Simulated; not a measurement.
**MnGe (space group P2_13, No. 198; ferromagnetic; a cell from a computed database, its experimental status unchecked)**

```yaml
crystal:
  lattice:
    - [4.67866, 0.00000, 0.00000]
    - [0.00000, 4.67866, 0.00000]
    - [0.00000, 0.00000, 4.67866]
  atoms:
    - { symbol: Mn, position: [0.63738, 0.13738, 0.36262] }
    - { symbol: Mn, position: [0.86262, 0.86262, 0.86262] }
    - { symbol: Mn, position: [0.13738, 0.36262, 0.63738] }
    - { symbol: Mn, position: [0.36262, 0.63738, 0.13738] }
    - { symbol: Ge, position: [0.34325, 0.84325, 0.65675] }
    - { symbol: Ge, position: [0.15675, 0.15675, 0.15675] }
    - { symbol: Ge, position: [0.84325, 0.65675, 0.34325] }
    - { symbol: Ge, position: [0.65675, 0.34325, 0.84325] }
```

Level of theory: PBEsol (PAW; 420 eV plane waves; no SOC). Γ-centred 10×10×10 mesh, Fermi–Dirac width 0.05 eV.

- Volume per atom: 12.80 Å³
- Density: 8.27 g/cm³
- Band gap: zero
- Magnetic state: ferromagnetic
- Total energy: -4061.302 eV/atom (σ→0; compares only within this code and set-up)

The magnetic state is the one reached from the starting moments; the real material's order can differ, and small cells can't hold many antiferromagnetic ones. Whether these cells are dynamically stable was not tested.
